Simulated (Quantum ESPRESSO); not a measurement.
Input and output of a self-consistent single point for SeS (Fm-3m, 2 atoms in the cell) (Quantum ESPRESSO)

Level of theory: PBEsol, PSlibrary ultrasoft (PBE) pseudopotentials (plane waves; Quantum ESPRESSO).

This input was run:

```fortran
&CONTROL
  calculation = 'scf'
  prefix = 'ses'
  outdir = './out'
  pseudo_dir = './'
  tprnfor = .true.
  tstress = .true.
/
&SYSTEM
  ibrav = 0
  nat = 2
  ntyp = 2
  ecutwfc = 45
  ecutrho = 270
  occupations = 'smearing'
  smearing = 'mp'
  degauss = 0.0073499
  input_dft = 'pbesol'
/
&ELECTRONS
  conv_thr = 1.0d-9
  mixing_beta = 0.3
/
ATOMIC_SPECIES
Se    78.9710  Se.pbe-n-rrkjus_psl.1.0.0.UPF
S     32.0600  S.pbe-n-rrkjus_psl.1.0.0.UPF
ATOMIC_POSITIONS {crystal}
Se    0.500000000    0.500000000    0.500000000
S     0.000000000    0.000000000    0.000000000
K_POINTS {automatic}
7 7 7  1 1 1
CELL_PARAMETERS {angstrom}
   0.000000000     2.709730000     2.709730000
   2.709730000     0.000000000     2.709730000
   2.709730000     2.709730000     0.000000000
```

Output, abridged:

```
     Message from routine setup:
     using ibrav=0 with symmetry is DISCOURAGED, use correct ibrav instead
     G-vector sticks info
     --------------------
     sticks:   dense  smooth     PW     G-vecs:    dense   smooth      PW
     Sum         967     649    211                20107    10969    1989

     bravais-lattice index     =            0
     lattice parameter (alat)  =       7.2417  a.u.
     unit-cell volume          =     268.5373 (a.u.)^3
     number of atoms/cell      =            2
     number of atomic types    =            2
     number of electrons       =        12.00
     number of Kohn-Sham states=           10
     kinetic-energy cutoff     =      45.0000  Ry
     charge density cutoff     =     270.0000  Ry
     scf convergence threshold =      1.0E-09
     mixing beta               =       0.3000
     number of iterations used =            8  plain     mixing
     Exchange-correlation= PBESOL
                           (   1   4  10   8   0   0   0)

     crystal axes: (cart. coord. in units of alat)
               a(1) = (   0.000000   0.707107   0.707107 )
               a(2) = (   0.707107   0.000000   0.707107 )
               a(3) = (   0.707107   0.707107   0.000000 )

     reciprocal axes: (cart. coord. in units 2 pi/alat)
               b(1) = ( -0.707107  0.707107  0.707107 )
               b(2) = (  0.707107 -0.707107  0.707107 )
               b(3) = (  0.707107  0.707107 -0.707107 )

     ./Se.pbe-n-rrkjus_psl.1.0.0.UPF
     Pseudo is Ultrasoft + core correction, Zval =  6.0
     Using radial grid of 1211 points,  4 beta functions with:
     Q(r) pseudized with 0 coefficients

     ./S.pbe-n-rrkjus_psl.1.0.0.UPF
     Pseudo is Ultrasoft + core correction, Zval =  6.0
     Using radial grid of 1151 points,  6 beta functions with:
     Q(r) pseudized with 0 coefficients

     atomic species   valence    mass     pseudopotential
     Se                6.00    78.97100     Se( 1.00)
     S                 6.00    32.06000     S ( 1.00)

     48 Sym. Ops., with inversion, found

   Cartesian axes

     site n.     atom                  positions (alat units)
         1        Se     tau(   1) = (   0.7071068   0.7071068   0.7071068  )
         2        S      tau(   2) = (   0.0000000   0.0000000   0.0000000  )

     number of k points=    44  Methfessel-Paxton smearing, width (Ry)=  0.0073
                       cart. coord. in units 2pi/alat
        k(    1) = (   0.0505076   0.0505076   0.0505076), wk =   0.0116618
        k(    2) = (   0.1515229   0.1515229  -0.0505076), wk =   0.0349854
        k(    3) = (   0.2525381   0.2525381  -0.1515229), wk =   0.0349854
   [... 41 lines left out ...]

     Dense  grid:    20107 G-vectors     FFT dimensions: (  40,  40,  40)

     Smooth grid:    10969 G-vectors     FFT dimensions: (  32,  32,  32)

     Initial potential from superposition of free atoms

     starting charge      11.9999, renormalised to      12.0000

     Self-consistent Calculation

     iteration #  1     ecut=    45.00 Ry     beta= 0.30
     Davidson diagonalization with overlap
     ethr =  1.00E-02,  avg # of iterations =  7.5

     Threshold (ethr) on eigenvalues was too large:
     Diagonalizing with lowered threshold

     Davidson diagonalization with overlap
     ethr =  7.57E-05,  avg # of iterations =  6.6

     total energy              =     -41.61079206 Ry
     estimated scf accuracy    <       0.00952625 Ry

     iteration #  2     ecut=    45.00 Ry     beta= 0.30
     Davidson diagonalization with overlap
     ethr =  7.94E-05,  avg # of iterations =  1.0

     total energy              =     -41.61165627 Ry
     estimated scf accuracy    <       0.00181951 Ry

     iteration #  3     ecut=    45.00 Ry     beta= 0.30
     Davidson diagonalization with overlap
     ethr =  1.52E-05,  avg # of iterations =  1.7

     total energy              =     -41.61167919 Ry
     estimated scf accuracy    <       0.00064741 Ry

   [... 3 blocks of this kind left out ...]

     iteration #  7     ecut=    45.00 Ry     beta= 0.30
     Davidson diagonalization with overlap
     ethr =  1.80E-10,  avg # of iterations =  2.3

     total energy              =     -41.61170763 Ry
     estimated scf accuracy    <          2.9E-09 Ry

     iteration #  8     ecut=    45.00 Ry     beta= 0.30
     Davidson diagonalization with overlap
     ethr =  2.44E-11,  avg # of iterations =  1.8

     End of self-consistent calculation

          k = 0.0505 0.0505 0.0505 (  1387 PWs)   bands (ev):

    -8.6334  -1.6405   4.2131   4.2131   4.2646   9.0079   9.0079   9.0478
    13.4187  13.5555

          k = 0.1515 0.1515-0.0505 (  1377 PWs)   bands (ev):

    -8.3121  -2.3753   3.7454   4.5672   4.8044   7.6689   7.7900   9.2394
    13.3366  13.9485

   [... 42 blocks of this kind left out ...]

     the Fermi energy is     7.6897 ev

!    total energy              =     -41.61170763 Ry
     estimated scf accuracy    <          1.9E-10 Ry
     smearing contrib. (-TS)   =      -0.00003594 Ry
     internal energy E=F+TS    =     -41.61167169 Ry

     The total energy is F=E-TS. E is the sum of the following terms:
     one-electron contribution =       6.78596625 Ry
     hartree contribution      =       2.77876813 Ry
     xc contribution           =     -11.28195607 Ry
     ewald contribution        =     -39.89445000 Ry

     convergence has been achieved in   8 iterations

     Forces acting on atoms (cartesian axes, Ry/au):

     atom    1 type  1   force =     0.00000000    0.00000000    0.00000000
     atom    2 type  2   force =     0.00000000    0.00000000    0.00000000

     Total force =     0.000000     Total SCF correction =     0.000000

          total   stress  (Ry/bohr**3)                   (kbar)     P=      -29.59
  -0.00020116  -0.00000000  -0.00000000          -29.59       -0.00       -0.00
  -0.00000000  -0.00020116   0.00000000           -0.00      -29.59        0.00
  -0.00000000   0.00000000  -0.00020116           -0.00        0.00      -29.59

   JOB DONE.
```

The run converged in 8 iterations.

The rock-salt cell is not the ambient form of SeS, which is built of covalently bonded molecules; it comes from a database of computed structures and was not relaxed at this level. The run gives no clean gap (levels at the Fermi energy touch, overlap or are partly filled at this smearing), which alone does not show that the compound is a metal.
